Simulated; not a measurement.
Start from HfN in the rock salt structure (space group Fm-3m, No. 225; a = 4.5482 Å; relaxed with 0.1 eV smearing). Axes: x, y, z lie along the cube axes.

The values are results of PBE/PAW, no SOC, not measurements.

Before the change:

Pressure: 0.0 GPa
Shortest interatomic distance: 2.274 Å

Perturbation: the cell is compressed by 3.00 % along z with no lateral relaxation; the atoms relax in the strained cell.

**Question.** Estimate the effect on the energy relative to the base, pressure and shortest interatomic distance.

**Answer.** The energy rises by 21 meV/atom; the pressure (mean of the normal stresses, compression positive) goes from zero to 9.2 GPa; the shortest interatomic distance shrinks by 0.068 Å, from 2.274 Å to 2.206 Å.

Whether these cells are dynamically stable was not tested. The final runs are not spin-polarised. An odd electron count without spin: HfN.
